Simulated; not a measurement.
# Worked sum: formation energy of Mo2SiN (P6₃/mmc) from the elements

Consider the formation energy of Mo2SiN (P6₃/mmc) from the elements. Reaction: Si (diamond) + 2 Mo (bcc) + 1/2 N2 (gas) → Mo2SiN (P6₃/mmc). Negative: the products are lower in energy. The value is per atom of the solid.

Mo2SiN (P6₃/mmc), 8 atoms in the cell; this is a structure built by hand that this text hasn't matched to a measured one; spin state with PBE: run without spin. Conventional cell: a = 2.9831 Å, b = 2.9831 Å, c = 12.9978 Å, α = 90.00°, β = 90.00°, γ = 120.00°.

Method: PAW, neutral cells at 0 K with nuclei at rest, on structures from PBE. The program runs with its default PAW set. Other levels take these structures. The lattices are those relaxed with PBE, so at other levels the solids can be strained, which adds to the spread. A D3(BJ) dispersion term was computed beside PBE and is taken off; PBEsol was run without one. No Hubbard U is applied.

Total energies of the cells in eV, at zero smearing width. They compare only within one column; the weights balance every element.

| cell | atoms | weight | PBE | PBEsol |
|---|---|---|---|---|
| Mo2SiN (P6₃/mmc) | 8 | +1 | -21864.75041 | -21591.82876 |
| Si (diamond) | 2 | −1 | -1271.61962 | -1242.97967 |
| Mo (bcc) | 1 | −4 | -4956.02195 | -4897.45825 |
| N2 (gas) | 2 | −1 | -768.02626 | -756.94351 |

PBE: (-21864.75041) − (-1271.61962) − 4 × (-4956.02195) − (-768.02626) = -1.017 eV; dividing by 8 atoms gives -0.13 eV/atom.

PBEsol: (-21591.82876) − (-1242.97967) − 4 × (-4897.45825) − (-756.94351) = -2.073 eV; dividing by 8 atoms gives -0.26 eV/atom.

What follows from the PBE value: A formula unit of Mo2SiN has 4 atoms, so it forms with -0.1271 × 4 = -0.508 eV, or -49.0 kJ/mol at 96.485 kJ/mol per eV.
